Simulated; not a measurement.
## Density of states at the Fermi level (states/eV per atom) in related cells

Cell A: Ti (hcp, P6₃/mmc), 2 atoms in the cell; spin state with PBE: run without spin, k-point mesh 24×24×14 on the run's own vectors. Conventional cell: a = b = 2.9388 Å, c = 4.6554 Å, α = β = 90.00°, γ = 120.00°.

Cell B: Ti (bcc, Im-3m; the high-temperature phase, unstable at 0 K and held here by symmetry), 1 atom in the cell; spin state with PBE: run without spin, k-point mesh 26×26×26 on the run's own vectors. Conventional cell: a = 3.259 Å, b = 3.259 Å, c = 3.259 Å, α = 90.00°, β = 90.00°, γ = 90.00°.

All numbers come from an electronic-structure code, plane waves with PAW, its PAW set soft_1, cutoff 500 eV. The structures are at rest with PBE; other levels are single points on them. Neutral cells; Fermi-Dirac smearing of at most 0.10 eV in the solids, energies taken to zero width. The lattices are those relaxed with PBE, so at other levels the solids can be strained. A dispersion term ran beside these levels; it doesn't touch the electrons. Both spins, broadened by a Gaussian of 0.2 eV on the run's mesh.

```csv
cell,r2SCAN
A,0.99
B,2.2
```

With r2SCAN the value of B exceeds that of A by 1.21 states/eV per atom.
